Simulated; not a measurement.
# SnSe2: biaxial strain −0.50 %, plane normal [001], relaxed out of plane

Consider SnSe₂ in the CdI2 type structure (space group P-3m1, No. 164; a = 3.794 Å, c = 5.744 Å, as relaxed at the level below; layered, stacked along the Cartesian z axis). Axes: x lies along a and z along c of the hexagonal cell.

Perturbation: compressive biaxial strain of 0.50 % in the plane normal to [001], as in epitaxy on a mismatched substrate; the out-of-plane cell vector and the atoms relax.

All numbers come from DFT with PBEsol-D3(BJ), PAW potentials and a 420 eV plane-wave cutoff, scalar-relativistic without spin-orbit coupling. k-mesh 10×10×6 (Γ-centred); smearing 0.05 eV (Fermi–Dirac).

- Space group: P-3m1 (No. 164) (base P-3m1 (No. 164))
- Shortest interatomic distance: 2.699 Å (base 2.704 Å)
- Pressure (mean of the normal stresses, compression positive): 0.4 GPa (base 0.0 GPa)
- Band gap: 0.07 eV (base zero)
- Gap character: indirect, K–Γ (79 % along) → k = (0, 0.400, -1/3) in the run's primitive reciprocal basis (base absent)
- Smallest direct gap: 0.80 eV (base 0.68 eV)
- Out-of-plane strain: +0.70 % (rough)
- Mean in-plane stress (compression positive): +0.6 GPa (rough)

Final structure (turned so that z lies along the plane normal):

```xyz
3
Lattice="3.7747 0.0000 0.0000 1.8873 3.2690 0.0000 0.0000 0.0000 5.7839" Properties=species:S:1:pos:R:3 pbc="T T T"
Sn     0.0000     0.0000     0.0000
Se     1.8873     1.0897     1.5915
Se     3.7747     2.1793     4.1925
```

Cost of the whole job for the changed cell (relaxation, final SCF and bands): roughly 40 core-seconds.

Without a gap, meshes like the base's 10×10×6 leave anisotropic stresses uncertain by several tenths of a GPa, and small strain energies with them. Stability against distortions was not tested. The final runs are not spin-polarised. Gaps under 0.05 eV, about the width of the smearing, are given as zero. Real SnSe2 is a semiconductor with a clear gap: this level draws the layers too close together and underestimates the gap, so the zero or small gaps here are the method's miss.
